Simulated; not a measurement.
Starting geometry of a relaxation of a model of amorphous Nb20O58 on bcc Nb (110), as a machine-learned potential (CHGNet) left it. It is a model cell: composition and starting density were chosen by hand.

```
Nb34O29
1.0
    9.93269     0.00000     0.00000
    0.00000     9.36463     0.00000
    0.00000     0.00000    21.11207
Nb O
68 58
Direct
  0.02989   0.02953   0.01511
  0.21376   0.28213   0.00875
  0.98978   0.48926   0.01058
  0.14406   0.74950   0.98825
  0.31476   0.93901   0.91842
  0.49533   0.20929   0.02116
  0.35447   0.53927   0.01933
  0.52858   0.78772   0.00241
  0.66404   0.89856   0.83877
  0.81960   0.23076   0.00887
  0.63572   0.47510   0.98970
  0.83248   0.79179   0.01711
  0.18171   0.01379   0.12126
  0.00602   0.26197   0.11941
  0.16269   0.51161   0.12587
  0.00464   0.76207   0.12051
  0.49973   0.99906   0.12345
  0.33738   0.27031   0.13269
  0.50769   0.51160   0.12582
  0.33425   0.75472   0.12448
  0.83828   0.01036   0.12204
  0.66703   0.26453   0.12720
  0.83151   0.51086   0.11987
  0.66979   0.75598   0.12960
  0.00341   0.01595   0.23105
  0.16363   0.26334   0.24156
  0.99369   0.50711   0.23947
  0.16537   0.76333   0.23638
  0.32849   0.00994   0.24145
  0.49513   0.26407   0.24550
  0.32672   0.51580   0.24234
  0.49930   0.75967   0.24158
  0.66112   0.01458   0.23279
  0.83367   0.25892   0.23372
  0.66609   0.50778   0.24142
  0.83829   0.75923   0.23961
  0.12229   0.97791   0.35632
  0.99036   0.26986   0.35126
  0.15331   0.53658   0.35468
  0.00172   0.76703   0.47048
  0.51739   0.03293   0.34837
  0.29062   0.23614   0.36186
  0.46396   0.49091   0.35682
  0.34427   0.77623   0.35193
  0.82345   0.00478   0.34175
  0.69581   0.28975   0.35089
  0.86645   0.55569   0.39193
  0.64216   0.75291   0.36179
  0.62064   0.60710   0.48553
  0.97559   0.07265   0.49893
  0.25218   0.61126   0.86820
  0.68119   0.36641   0.69705
  0.02736   0.15180   0.75631
  0.75099   0.01947   0.65516
  0.03174   0.78372   0.85651
  0.43659   0.55081   0.76683
  0.93730   0.62376   0.64740
  0.96975   0.48396   0.52138
  0.93185   0.30360   0.63883
  0.94288   0.44562   0.76213
  0.69042   0.57517   0.80539
  0.20756   0.72567   0.67187
  0.24389   0.95522   0.75804
  0.47744   0.71712   0.59548
  0.76549   0.30007   0.87562
  0.29902   0.24110   0.77597
  0.00940   0.90085   0.60310
  0.53610   0.95389   0.72953
  0.65738   0.13009   0.72376
  0.46890   0.35506   0.73190
  0.58508   0.85199   0.64981
  0.32967   0.42617   0.83757
  0.72848   0.35241   0.78743
  0.02768   0.43354   0.42435
  0.03749   0.96608   0.80069
  0.57070   0.79540   0.52186
  0.25533   0.81899   0.83831
  0.63280   0.47972   0.88692
  0.73725   0.25470   0.61990
  0.52071   0.99592   0.02064
  0.95185   0.28367   0.83528
  0.09634   0.94211   0.92780
  0.78549   0.46627   0.48608
  0.85179   0.83062   0.66090
  0.72537   0.08255   0.85758
  0.11931   0.16650   0.41786
  0.93635   0.69613   0.55516
  0.82117   0.76673   0.83225
  0.16583   0.93430   0.66764
  0.31798   0.12478   0.96478
  0.37943   0.09560   0.71682
  0.29541   0.74407   0.58017
  0.83241   0.00805   0.98811
  0.66470   0.96200   0.40514
  0.16245   0.75547   0.40085
  0.84075   0.76275   0.33756
  0.95822   0.68873   0.94892
  0.83665   0.00537   0.55928
  0.02263   0.24933   0.97776
  0.52556   0.52726   0.55742
  0.11992   0.92346   0.51325
  0.65936   0.51351   0.38779
  0.78306   0.57082   0.71623
  0.05307   0.57545   0.83672
  0.32410   0.00551   0.38489
  0.42245   0.37535   0.96656
  0.83818   0.42579   0.95216
  0.29628   0.42653   0.41208
  0.97720   0.26341   0.53134
  0.95284   0.94292   0.41429
  0.69120   0.67873   0.96528
  0.39736   0.62384   0.68043
  0.51328   0.88991   0.90160
  0.46590   0.68050   0.41801
  0.17125   0.50638   0.95775
  0.07937   0.60009   0.71597
  0.78070   0.72858   0.44777
  0.64401   0.24202   0.95379
  0.95582   0.09526   0.66733
  0.06015   0.45935   0.60663
  0.83329   0.18894   0.41015
  0.49976   0.25957   0.38540
  0.13357   0.34224   0.74984
  0.30321   0.08917   0.84233
  0.34659   0.71381   0.94946
  0.55538   0.74482   0.77823
```

Computed with PBE, scalar-relativistic without spin-orbit coupling (plane waves to 420 eV, PAW). Sampling: a 2×2×1 Γ-centred mesh; Fermi-Dirac width 0.1 eV; no spin polarisation. The cell may change along c alone.

Cut-offs for bonds: Nb-Nb 3.12 Å, Nb-O 2.58 Å, O-O 1.58 Å. Two cations that share two anions don't count as bonded, nor two that share one unless they lie closer than Nb-Nb 3.04 Å.

### Question
What does the relaxation do?

### Answer
The energy falls by 99 meV/atom in 42 steps, and the largest force component goes from 1.85 to 0.020 eV/Å. Self-consistency was reached. The volume changes by -1.0 %, to 1945.0 Å³ (the energy change holds a step of up to some meV/atom where a fresh plane-wave basis is taken at the new cell). Stress components of up to 1.5 GPa stay. Mean coordination at one set of cut-offs (metal atoms count anions alone where O, N, F or Cl are present; crystal and film together): Nb 2.90 to 2.88, O 3.40 to 3.38.

### Question
How do the atoms move (Å, apart from the cell's own change and a common shift)?

### Answer

| atom | dx | dy | dz |
|---|---|---|---|
| Nb52 | -0.39 | -0.99 | 0.18 |
| O95 | 0.50 | -0.64 | 0.70 |
| O99 | -0.14 | 0.24 | 0.95 |
| O117 | 0.67 | -0.71 | -0.02 |
| O102 | 0.08 | 0.11 | -0.91 |
| O106 | 0.60 | 0.69 | 0.07 |
| O83 | -0.39 | -0.59 | -0.58 |
| Nb47 | 0.17 | 0.02 | -0.76 |
| O122 | -0.02 | 0.05 | -0.75 |
| O112 | 0.63 | 0.37 | 0.09 |
| O120 | -0.62 | -0.04 | -0.24 |
| O90 | 0.38 | 0.50 | -0.18 |
| O93 | -0.26 | 0.03 | 0.59 |
| Nb68 | -0.25 | -0.60 | -0.02 |
| O115 | 0.16 | -0.60 | -0.15 |
| O69 | -0.03 | -0.64 | 0.00 |
| Nb5 | -0.32 | 0.53 | 0.12 |
| O103 | 0.45 | 0.26 | 0.34 |
| O76 | 0.49 | -0.36 | 0.05 |
| Nb8 | -0.49 | 0.35 | 0.07 |
| Nb58 | -0.50 | 0.03 | -0.30 |
| O79 | -0.46 | -0.32 | -0.09 |
| O111 | -0.36 | 0.40 | 0.06 |
| O91 | 0.08 | -0.37 | 0.37 |
| O126 | -0.14 | -0.02 | 0.49 |
| Nb59 | -0.45 | -0.10 | -0.11 |
| Nb11 | 0.36 | 0.30 | -0.04 |
| Nb40 | 0.36 | -0.21 | -0.20 |
| O113 | -0.25 | 0.35 | 0.16 |
| Nb49 | 0.08 | -0.44 | 0.07 |
| O71 | 0.01 | 0.38 | -0.24 |
| O119 | 0.30 | 0.01 | -0.33 |
| O87 | 0.42 | -0.02 | -0.10 |
| Nb62 | 0.39 | -0.15 | 0.12 |
| O73 | -0.42 | 0.06 | -0.03 |
| O88 | -0.20 | 0.16 | 0.33 |
| O78 | 0.36 | 0.20 | -0.05 |
| Nb54 | 0.23 | -0.02 | -0.34 |
| Nb9 | -0.24 | 0.16 | 0.29 |
| Nb46 | 0.07 | 0.08 | 0.39 |
| Nb6 | 0.05 | 0.39 | -0.06 |
| Nb4 | 0.05 | 0.22 | 0.32 |
| O114 | 0.34 | -0.18 | 0.04 |
| Nb53 | -0.24 | 0.05 | -0.23 |
| Nb50 | -0.07 | 0.13 | -0.30 |
| O77 | -0.23 | -0.03 | 0.25 |
| O94 | -0.17 | -0.28 | -0.04 |
| O74 | -0.28 | -0.02 | -0.18 |
| O80 | -0.06 | 0.30 | 0.11 |
| O89 | -0.06 | -0.28 | 0.14 |
| O124 | -0.29 | 0.11 | -0.03 |
| O92 | 0.24 | 0.18 | 0.08 |
| O123 | 0.05 | -0.24 | -0.18 |
| O81 | -0.13 | -0.16 | -0.21 |
| Nb63 | -0.22 | -0.11 | 0.15 |
| Nb61 | 0.21 | 0.19 | 0.02 |
| O98 | 0.17 | -0.09 | -0.20 |
| O109 | -0.24 | -0.01 | -0.13 |
| Nb7 | -0.24 | -0.08 | 0.07 |
| O121 | 0.06 | -0.25 | 0.04 |
| O110 | 0.11 | -0.23 | -0.04 |
| Nb60 | 0.25 | 0.03 | 0.01 |
| O70 | -0.15 | -0.05 | -0.20 |
| O75 | -0.16 | -0.16 | -0.11 |
| O104 | 0.18 | 0.17 | -0.03 |
| Nb3 | 0.14 | 0.21 | 0.01 |
| Nb51 | 0.00 | -0.13 | 0.21 |
| Nb64 | 0.23 | 0.07 | -0.05 |
| O72 | -0.11 | -0.05 | -0.21 |
| Nb17 | 0.02 | 0.23 | -0.05 |
| O101 | -0.20 | 0.11 | 0.07 |
| Nb55 | -0.15 | 0.06 | 0.14 |
| Nb2 | -0.03 | -0.22 | -0.01 |
| O118 | 0.13 | 0.16 | -0.04 |
| O125 | -0.02 | -0.20 | 0.06 |
| O107 | 0.17 | -0.10 | -0.05 |
| O84 | 0.06 | -0.12 | -0.14 |
| Nb44 | -0.13 | 0.02 | 0.14 |
| O96 | -0.15 | 0.07 | -0.09 |
| Nb48 | -0.13 | -0.02 | -0.13 |
| Nb42 | 0.00 | -0.14 | 0.12 |
| O116 | 0.14 | -0.07 | -0.09 |
| Nb34 | -0.02 | 0.14 | 0.11 |
| Nb22 | 0.04 | 0.16 | 0.03 |
| O82 | -0.15 | -0.06 | 0.04 |
| O97 | 0.08 | 0.06 | 0.13 |
| Nb39 | 0.13 | -0.01 | 0.10 |
| Nb28 | -0.02 | 0.05 | 0.15 |
| Nb23 | 0.00 | 0.16 | 0.01 |
| O85 | -0.08 | 0.12 | -0.07 |
| Nb14 | 0.00 | 0.10 | 0.13 |
| Nb65 | 0.06 | 0.09 | -0.11 |
| Nb37 | -0.02 | 0.04 | -0.15 |
| Nb27 | 0.10 | 0.05 | -0.10 |
| O108 | 0.03 | -0.15 | 0.00 |
| Nb29 | -0.01 | 0.08 | -0.13 |
| Nb10 | -0.09 | 0.02 | 0.11 |
| Nb67 | 0.13 | -0.05 | 0.04 |
| Nb19 | -0.05 | 0.09 | 0.10 |
| Nb20 | -0.01 | 0.12 | 0.06 |
| Nb56 | -0.05 | 0.08 | 0.10 |
| Nb15 | 0.03 | 0.11 | 0.07 |
| Nb32 | -0.04 | 0.12 | -0.04 |
| Nb25 | -0.07 | 0.09 | 0.06 |
| Nb45 | -0.07 | -0.07 | 0.07 |
| Nb41 | 0.01 | 0.04 | -0.11 |
| Nb66 | 0.08 | 0.02 | -0.08 |
| Nb36 | 0.03 | 0.10 | -0.06 |
| Nb35 | 0.00 | 0.11 | 0.00 |
| Nb24 | -0.08 | 0.07 | -0.03 |
| Nb21 | -0.05 | 0.07 | 0.07 |
| Nb16 | 0.00 | 0.09 | 0.05 |
| Nb33 | 0.05 | 0.08 | 0.01 |
| Nb13 | -0.03 | 0.05 | 0.07 |
| Nb31 | 0.02 | 0.09 | 0.01 |
| Nb26 | 0.06 | 0.02 | 0.06 |
| O86 | 0.01 | -0.09 | 0.03 |
| O100 | -0.03 | -0.06 | 0.06 |
| Nb57 | 0.09 | 0.01 | 0.03 |
| Nb18 | 0.00 | 0.08 | -0.04 |
| Nb1 | -0.06 | 0.06 | 0.01 |
| Nb30 | 0.03 | 0.07 | -0.02 |
| Nb43 | -0.06 | -0.03 | 0.05 |
| Nb38 | 0.03 | -0.06 | -0.01 |
| Nb12 | -0.05 | 0.01 | 0.02 |
| O105 | 0.01 | -0.03 | 0.00 |
